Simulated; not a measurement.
A structure of fcc Pb (0 0 1) on alpha cristobalite (0 0 1) (film strained to the substrate, started from cuts of the bulks and a machine-learned relaxation; slabs Si7O16 and Pb8, which can lie off the formulas) off equilibrium:

```
CELL_PARAMETERS angstrom
      5.08305     0.00000    -0.03377
      0.00000     5.08305     0.02516
      0.68028     0.11838    23.64742
ATOMIC_POSITIONS crystal
  Si 0.19660 0.22471 0.23123
  Si 0.82881 0.81272 0.08000
  Si 0.70307 0.31303 0.15498
  Si 0.25978 0.72204 0.30724
  O  0.26896 0.42820 0.28085
  O  0.40985 0.24249 0.17890
  O  0.69835 0.60944 0.12804
  O  0.90956 0.29363 0.20589
  O  0.14059 0.76974 0.07023
  O  0.18797 0.92810 0.25694
  O  0.67129 0.76999 0.02076
  O  0.77314 0.11378 0.10301
  Si 0.15991 0.17196 0.53364
  Si 0.75263 0.80333 0.38315
  Si 0.66771 0.30046 0.45895
  O  0.21595 0.34500 0.59050
  O  0.37442 0.23251 0.48270
  O  0.66865 0.59773 0.43356
  O  0.87092 0.29381 0.51233
  O  0.04367 0.73099 0.35881
  O  0.14065 0.86244 0.54724
  O  0.54578 0.79486 0.33201
  O  0.76087 0.09598 0.41043
  Pb 0.96798 0.07015 0.75191
  Pb 0.49309 0.58313 0.75043
  Pb 0.46380 0.08718 0.66493
  Pb 0.86563 0.62974 0.59959
  Pb 0.94395 0.04497 0.94217
  Pb 0.35477 0.45999 0.02572
  Pb 0.46092 0.07242 0.85702
  Pb 0.98835 0.55609 0.85758
```

The numbers are results of PBE (plane waves to 420 eV, PAW), not measurements. No spin–orbit coupling; the runs are not spin-polarised. Its k-point mesh 6×6×1, Fermi–Dirac width 0.05 eV.

Problem. What forces act on the atoms (eV/Å, in the order given)?

Solution. 
```tsv
atom	Fx	Fy	Fz
Si1	-0.017	0.095	-0.435
Si2	-0.156	-0.209	-0.241
Si3	0.093	0.028	-0.328
Si4	-0.044	0.068	-0.006
O5	0.033	0.049	0.165
O6	-0.119	0.011	0.221
O7	-0.069	-0.228	0.236
O8	0.138	-0.044	0.269
O9	-0.131	0.120	0.096
O10	0.005	-0.051	0.079
O11	0.239	0.054	0.014
O12	0.080	0.207	0.066
Si13	-0.026	0.108	0.239
Si14	-0.053	-0.062	0.409
Si15	-0.070	-0.005	0.342
O16	0.058	-0.173	0.019
O17	0.151	-0.054	-0.190
O18	0.010	0.102	-0.212
O19	-0.169	0.002	-0.154
O20	0.081	0.000	-0.118
O21	0.006	0.076	-0.151
O22	-0.027	-0.002	-0.117
O23	0.039	-0.101	-0.255
Pb24	0.130	-0.059	0.070
Pb25	-0.085	-0.195	0.443
Pb26	-0.350	0.203	-0.227
Pb27	0.277	-0.064	0.013
Pb28	-0.184	-0.136	0.241
Pb29	0.095	0.116	-0.014
Pb30	0.152	0.012	-0.141
Pb31	-0.086	0.130	-0.335
```
